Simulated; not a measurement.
## Step by step: energy change on adding 2 H to slab B from H2 (gas)

This concerns the energy change on adding 2 H to slab B from H2 (gas). Reaction: cell B + H2 (gas) → cell A. The sign is products less reactants.

A: a slab of Pt (fcc, Fm-3m) cut along (111), 9 atoms, hexagonal cell of 2.81 Å (6.8 Å²), symmetry P-3m1 within 0.02 Å, 15.7 Å thick under 15 Å of vacuum, in-plane vectors held at the crystal's; planes from bottom to top: H | Pt × 7 | H; added, foreign or displaced atoms, above the top plane and below the bottom plane: two times H bound to 3 Pt at 1.86 Å; against B it holds 2 H more, on a cell with one atom a plane. Spin state of A with PBE: run without spin.

B: a slab of Pt (fcc, Fm-3m) cut along (111), 7 atoms, hexagonal cell of 2.81 Å (6.8 Å²), symmetry P-3m1 within 0.02 Å, 13.7 Å thick under 16 Å of vacuum, in-plane vectors held at the crystal's; planes from bottom to top: Pt × 7; all atoms within 0.5 Å of the crystal's sites, in a cell too small to show a reconstruction; spin state with PBE: run without spin.

Setting: static, neutral cells (PAW) whose structures rest at the PBE level. The program runs with its PAW set soft_1. Other levels take these structures. The lattices are those relaxed with PBE, so at other levels the solids can be strained. A dispersion term (D3(BJ), or D4 for r2SCAN) was computed beside these levels and is taken off wherever the name lacks it. Spin-orbit coupling is left out. Cell A has symmetry P-3m1 within 0.02 Å and got no random move, so less symmetric positions, which may lie lower, weren't tried.

Total energies of the cells in eV, at zero smearing width. They compare only within one column; the weights balance every element.

```
cell                      atoms  weight        r2SCAN
------------------------  -----  ------  ------------
A: Pt(111) slab with 2 H      9      +1  -87799.10347
B: Pt(111) slab               7      −1  -87766.24347
H2 (gas)                      2      −1     -31.88931
```

r2SCAN: (-87799.10347) − (-87766.24347) − (-31.88931) = -0.971 eV.

What follows from the r2SCAN value: Per mole of the reaction as written, -0.971 eV × 96.485 = -93.7 kJ.
